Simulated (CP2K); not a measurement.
**Several settings converged on a (100) slab of CdS (cut from a parent of space group no. 186; 8 atoms in the cell)**

```yaml
crystal:
  lattice:
    - [4.15242, 0.00000, 0.00000]
    - [0.00000, 6.74016, 0.00000]
    - [0.00000, 0.00000, 19.99350]
  atoms:
    - { symbol: Cd, position: [0.00000, 0.00000, 0.47002] }
    - { symbol: Cd, position: [0.00000, 0.50000, 0.35011] }
    - { symbol: S, position: [0.00000, 0.37700, 0.47002] }
    - { symbol: S, position: [0.00000, 0.87700, 0.35011] }
    - { symbol: Cd, position: [0.50000, 0.00000, 0.64989] }
    - { symbol: Cd, position: [0.50000, 0.50000, 0.52998] }
    - { symbol: S, position: [0.50000, 0.37700, 0.64989] }
    - { symbol: S, position: [0.50000, 0.87700, 0.52998] }
```

Base method: PBEsol, GPW, DZVP-MOLOPT-SR-GTH basis, GTH-PBE potentials (GTH_POTENTIALS) (CP2K).

Base settings: CUTOFF = 500 Ry; REL_CUTOFF = 50 Ry; SMEAR/METHOD = FERMI_DIRAC; ELECTRONIC_TEMPERATURE = 232.09 K; KPOINTS/SCHEME = MONKHORST-PACK 3 2 1; GAMMA_CENTERED = T; XC_FUNCTIONAL = PBE:PBESOL; Cd/BASIS_SET = DZVP-MOLOPT-SR-GTH-q12; Cd/POTENTIAL = GTH-PBE-q12; S/BASIS_SET = DZVP-MOLOPT-SR-GTH-q6.

Core times come from one kind of shared machine, to one figure; runs under 30 s give none.

**The vacuum**

The mesh stays at the base's, so the ladder's end is converged at best in this setting alone.

Only quantities that move along the ladder and can be compared are tabulated; forces are left out, as grid noise moves with the cell.

```tsv
vacuum between outermost atoms (Å)	free energy less the last step's (meV/atom)	core time / last (rough)
3.0	-155.83	0.3
5.0	-15.61	0.4
10.0	-0.07	0.4
14.0	0.00	0.8
20.0	0.00	1
```

Smallest vacuum between outermost atoms (Å) that holds the free energy within 5 meV/atom of the last step, with all finer ones: 10.0, at about 0.4 of the last step's time; the step before is off by 16 meV/atom.

**The k-point mesh**

Moved along: GAMMA_CENTERED.

Only quantities that move along the ladder and can be compared are tabulated.

```tsv
KPOINTS/SCHEME	free energy less the last step's (meV/atom)	largest difference of a force vector from the last step's (eV/Å)
MONKHORST-PACK 2 1 1	-2.80	0.319
MONKHORST-PACK 3 2 1	0.54	0.095
MONKHORST-PACK 4 3 1	0.25	0.037
MONKHORST-PACK 11 7 1	0.00	0.000
```

Coarsest KPOINTS/SCHEME that holds the free energy within 2 meV/atom of the last step, with all finer ones: MONKHORST-PACK 3 2 1; the step before is off by 2.8 meV/atom.

Coarsest KPOINTS/SCHEME that holds the forces within 0.02 eV/Å: not settled: the last two steps still differ by 0.037 eV/Å, over half the tolerance, so the ladder does not show it.

**The cutoff of the density grid**

The mesh stays at the base's, so the ladder's end is converged at best in this setting alone.

Only quantities that move along the ladder and can be compared are tabulated.

```csv
CUTOFF,largest difference of a force vector from the last step's (eV/Å),core time / last (rough)
250 Ry,0.048,0.2
350 Ry,0.003,0.4
500 Ry,0.001,0.7
600 Ry,0.000,1
```

Coarsest CUTOFF that holds the forces within 0.005 eV/Å of the last step, with all finer ones: 350 Ry, at about 0.4 of the last step's time; the step before is off by 0.048 eV/Å.

On the base run: the starting cell has typed, rounded lattice constants, without a prior relaxation at this level. The slab is cut from that crystal, and its faces are unrelaxed. The cut is not the usual (100) termination, which breaks one bond per surface atom: here each outermost atom keeps only two of its four neighbours, so the missing gap and the large forces do not describe the ordinary face. Its lattice was rescaled by up to half a per cent. Spin polarisation is off, though cut faces can carry moments; the slab shows no gap. Values carry the incompleteness of an atom-centred basis. The potentials were made for another functional than the one used. In the base run, forces exceed 1 eV/Å. Without a gap this mesh is coarse (it stands for a supercell whose shortest in-plane vector is 12 Å).
